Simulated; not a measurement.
Starting geometry of a relaxation of a model of amorphous Sn₁₈O₃₆, as a machine-learned potential (CHGNet) and a short ab initio anneal left it, thermal displacements included (the thermostat lags, so the frame can be far hotter than the set 300 K). It is a model cell: composition and starting density were chosen by hand, and all elements were melted together.

```
CELL_PARAMETERS angstrom
      9.23250     0.00000     0.00000
      0.00000     9.23250     0.00000
      0.00000     0.00000     9.23250
ATOMIC_POSITIONS crystal
  Sn 0.96579 0.37400 0.29053
  Sn 0.92754 0.57548 0.66219
  Sn 0.74643 0.23358 0.62531
  Sn 0.60126 0.38480 0.10933
  Sn 0.08212 0.21415 0.59710
  Sn 0.13088 0.96174 0.89677
  Sn 0.45531 0.06782 0.69930
  Sn 0.38979 0.32825 0.43158
  Sn 0.31633 0.71036 0.62063
  Sn 0.97440 0.28481 0.95638
  Sn 0.75243 0.83673 0.79497
  Sn 0.00679 0.74656 0.42654
  Sn 0.54703 0.48301 0.78495
  Sn 0.26901 0.89659 0.31366
  Sn 0.93456 0.96736 0.18315
  Sn 0.58708 0.06242 0.28054
  Sn 0.84795 0.60647 0.06348
  Sn 0.43440 0.76226 0.00243
  O  0.94733 0.19197 0.16284
  O  0.55689 0.71593 0.75164
  O  0.30862 0.22209 0.61109
  O  0.20806 0.69648 0.34734
  O  0.75641 0.96204 0.31228
  O  0.03932 0.95047 0.37225
  O  0.02624 0.46217 0.08305
  O  0.44050 0.52312 0.99122
  O  0.71931 0.47722 0.64297
  O  0.60745 0.16973 0.09853
  O  0.38336 0.11095 0.33796
  O  0.65897 0.00904 0.66614
  O  0.94796 0.53266 0.42906
  O  0.87281 0.17300 0.78186
  O  0.91233 0.68119 0.86935
  O  0.07916 0.01341 0.65627
  O  0.38319 0.99832 0.88809
  O  0.14730 0.16950 0.90267
  O  0.37227 0.90731 0.53521
  O  0.45006 0.45106 0.27004
  O  0.81782 0.75633 0.60576
  O  0.88916 0.21599 0.46714
  O  0.23294 0.74246 0.84790
  O  0.56523 0.25950 0.75016
  O  0.46629 0.87464 0.18800
  O  0.59835 0.22710 0.45466
  O  0.02891 0.39002 0.71161
  O  0.72996 0.41811 0.94419
  O  0.15229 0.31128 0.38801
  O  0.67667 0.75540 0.02371
  O  0.16567 0.91965 0.11899
  O  0.38402 0.50123 0.60034
  O  0.91013 0.74118 0.21259
  O  0.77523 0.47664 0.22011
  O  0.91565 0.94019 0.95313
  O  0.09809 0.72230 0.62130
```

All values below come from PBE, scalar-relativistic without spin-orbit coupling (plane waves to 420 eV, PAW). Sampling: the zone centre alone; Fermi-Dirac width 0.02 eV; no spin polarisation. The cell is held.

Cut-offs for bonds: Sn-Sn 3.06 Å, Sn-O 2.42 Å, O-O 1.58 Å. Two cations that share two anions don't count as bonded, nor two that share one unless they lie closer than Sn-Sn 2.97 Å.

### Question
What does the relaxation do?

### Answer
The energy falls by 128 meV/atom in 9 steps, and the largest force component goes from 3.01 to 0.016 eV/Å. The run converged. A later point on a denser mesh shows stress components of up to 4.1 GPa. Mean coordination at one set of cut-offs (metal atoms count anions alone where O, N, F or Cl are present): Sn 5.44 to 5.61, O 2.72 to 2.81.

### Question
Which 12 atoms move most, and how (Å, apart from the cell's own change and a common shift)?

### Answer

```csv
atom,dx,dy,dz
O44,-0.29,-0.38,0.13
O22,0.19,0.22,0.34
Sn18,0.25,0.13,-0.35
O45,0.31,0.09,0.30
O29,-0.26,0.00,-0.31
Sn4,-0.31,0.15,0.12
O34,0.28,-0.19,0.13
O48,0.09,0.30,-0.15
O41,0.31,0.09,0.00
Sn8,-0.24,-0.18,0.02
Sn6,0.27,-0.02,-0.14
O38,-0.26,-0.12,0.07
```
